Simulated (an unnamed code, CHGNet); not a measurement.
# NbC (rock salt), {111} plane, cut in the gap of 1.29 Å between C and Nb layers, slip along 1/2<110>

One fault in a tilted periodic cell of 12 layers (15.538 Å high, held); atoms relax along the normal alone, which with the held height raises the peaks somewhat. Slip vector 3.172 Å long. Levels: PBE (unnamed code, plane waves, PAW) and the machine-learned potential CHGNet 0.3.0.

Spin-orbit coupling is left out.

```csv
fraction of slip,CHGNet γ (mJ/m²),PBE γ (mJ/m²)
0.000,0,0
0.083,172,375
0.167,660,1170
0.250,1280,1910
0.333,1790,…
0.417,2090,2610
0.500,2250,…
0.583,2090,2600
0.667,1790,…
0.750,1280,1910
0.833,660,1170
0.917,172,377
```

Question: Fill in the missing entries.

Answer: 
- 0.333, PBE γ (mJ/m²): 2380
- 0.500, PBE γ (mJ/m²): 2670
- 0.667, PBE γ (mJ/m²): 2380

At the PBE peak CHGNet gives 84 % of the PBE energy.
